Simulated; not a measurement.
**A short convergence ladder for Cu (Fm-3m, 1 atom in the cell)**

```
Cu
1.0
    0.00000     1.81042     1.81042
    1.81042     0.00000     1.81042
    1.81042     1.81042     0.00000
Cu
1
Direct
  0.00000   0.00000   0.00000
```

Base method: PBE (plane waves, PAW).

Base settings: basis.ecutwfc = 30.9 Ry; kpoints.mp_grid.grid = 16 16 16; hamiltonian.xc = pbe; hamiltonian.pseudopotentials = {kind: paw} (the program's default PAW files); scf.occupations.method = gaussian; scf.occupations.width = 0.0073 Ry.

The count of work is k-points × plane waves × bands × iterations; it is no time. Core times come from one kind of shared machine, to one figure; runs under 30 s give none.

**The size of a vacancy's supercell**

On Cu (Fm-3m, 2 atoms in the cell), and larger cells.

Steps: 2 x 1 x 1 supercell, one Cu atom taken out, nothing relaxed; 2 x 2 x 1 supercell, one Cu atom taken out, nothing relaxed; and so on, with the mesh thinned in proportion.

Only quantities that move along the ladder and can be compared are tabulated.

| atoms | unrelaxed vacancy energy (eV) | count of work / last | core time / last (rough) |
|---|---|---|---|
| 2 | 0.764 | 0.067 | – |
| 4 | 0.923 | 0.22 | – |
| 8 | 0.951 | 0.14 | – |
| 12 | 1.037 | 1.2 | 1 |
| 18 | 1.084 | 2.1 | 2 |
| 27 | 1.109 | 1.0 | 1 |

Smallest size that holds the unrelaxed vacancy energy within 0.1 eV of the last step, with all finer ones: 12; the step before is off by 0.16 eV.

On the base run: the starting cell has typed, rounded lattice constants, without a prior relaxation at this level. Its lattice was rescaled by up to half a per cent. Spin polarisation is off.

Left out of this page: 1 run of the series stopped by limits of time or memory.

Keys are those of the program.
